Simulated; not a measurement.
Terminations of the (10-11) face of Bi2Se3 against the chemical potential of Se. Δμ(Se) runs from -0.67 eV (Bi-rich) to 0 (Se-rich), a span set by the bulk's formation energy; reservoirs: rhombohedral Bi, trigonal Se. Values are surface energies in J/m², without vibrational terms. Labels give the top and bottom planes as cut, before relaxation; the Bi / Bi slab then rebuilds strongly, with atoms moving by up to 2.2 Å and Se ending outermost. Other terminations than these are not in the comparison.

Computed with PBE with D3(BJ) dispersion (plane waves to 420 eV, PAW).

```csv
Δμ(Se) (eV),Se / Se (excess 0.667 Bi),Bi / Bi (stoichiometric)
-0.67,0.80,0.74
-0.53,0.82,0.74
-0.40,0.85,0.74
-0.27,0.88,0.74
-0.13,0.90,0.74
0.00,0.93,0.74
```
